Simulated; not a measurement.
**Au, response to strain**

Consider Au in the fcc (Cu type) structure (space group Fm-3m, No. 225; a = 4.158 Å; relaxed with 0.1 eV smearing). Axes: x, y, z lie along the cube axes.

Strains are applied to the cell and any free atomic positions relax; under biaxial strain the out-of-plane vector relaxes too.

All numbers come from PBE, no SOC.

Notes on the quantities. energy relative to the base: free energy F.

```csv
"biaxial strain, plane normal [111], relaxed out of plane (%)",energy relative to the base (meV/atom)
0,0.0
0.42,?
0.83,0.7
1.25,1.6
1.67,2.9
2.08,4.4
2.5,6.4
```

### Question
Fit ΔE = Aε² + Bε³ (ε in %) to the rows shown and predict the withheld row.

### Answer
Least squares on the printed values gives A = 1.03 and B = -0.0049 meV/atom (largest residual 0.0 meV/atom); this predicts 0.2 meV/atom, and the run gives 0.2 meV/atom, in agreement.

Whether these cells are dynamically stable was not tested.
